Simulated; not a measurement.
## Sn interstitial (rutile SnO2 host)

The numbers are results of PBE, PAW (plane waves to 420 eV), not measurements. The supercell holds 72 host sites (2×2×3 repeats of the unit cell), with a 2×2×2 shifted k-point sampling for the final energies. Site at the start: void with 4O nearest. Finite-size correction: monopole term and site-potential alignment. Dielectric constants: PBE linear response of the host. Host gap at this level: 0.68 eV. The neutral state's extra electrons fill the conduction band of this small cell. That filling energy isn't corrected for, so the neutral E_f is well above its dilute limit and is no more than a rough upper estimate. PBE underestimates the host's gap, which shifts levels and can delocalise carriers. Spin–orbit coupling is left out. Each state is the lowest found from its start.

Formation energies E_f are given with the Fermi level at the valence-band maximum. Chemical conditions: O-rich (Δμ(Sn) = -4.88 eV; only phases computed here count, gases as isolated molecules at 0 K); Sn-rich (Δμ(Sn) = -0.25 eV, bounded by litharge SnO; only phases computed here count, gases as isolated molecules at 0 K). Reference phases: Sn: beta tin.

In at least one state atoms left their starting sites on relaxation (a large move, or an atom on the emptied site), so the name describes the start.

The name describes the start; the neighbours show where the added atom ended.

```tsv
charge	moment (μB)	largest move off a lattice site (Å)	neighbours of the added atom at the end (Å)	image correction with alignment (eV)	E_f, O-rich (eV)	E_f, Sn-rich (eV)
+4†	not spin-polarised	0.46	O 1.99, O 1.99, O 2.13, O 2.13, O 2.13, O 2.13	4.00	–	–
+3†	quenched	0.47	O 2.00, O 2.00, O 2.13, O 2.13, O 2.13, O 2.13	2.72	–	–
+2†	not spin-polarised	0.47	O 2.00, O 2.00, O 2.13, O 2.13, O 2.13, O 2.13	1.63	–	–
+1†	quenched	1.31	O 1.99, O 2.03, O 2.03, O 2.12, Sn 2.64	0.64	–	–
0†	not spin-polarised	1.29	O 1.99, O 2.04, O 2.04, O 2.13, Sn 2.60	0.00	9.53	4.90
```

† Not settled in this cell, so no level is given: charge +4: no carriers of its own (all four valence electrons of the added Sn are gone), but a doubtful potential alignment; charge +3: a level filled in part, carriers not clearly localised, level within 0.1 eV of a band edge or past it; charge +2: carriers not clearly localised, level within 0.1 eV of a band edge or past it; charge +1: a level filled in part, carriers not clearly localised, level within 0.1 eV of a band edge or past it; charge 0: carriers not clearly localised, level within 0.1 eV of a band edge or past it.

Starting moments that weren't kept: charge +3 began with 1 μB and ended with 0.0; charge +1 began with 1 μB and ended with 0.0.

Flagged in the runs: a doubtful potential alignment, a host whose relaxation on this sampling wasn't shown to rest, a strain field that reaches the edge of the cell.
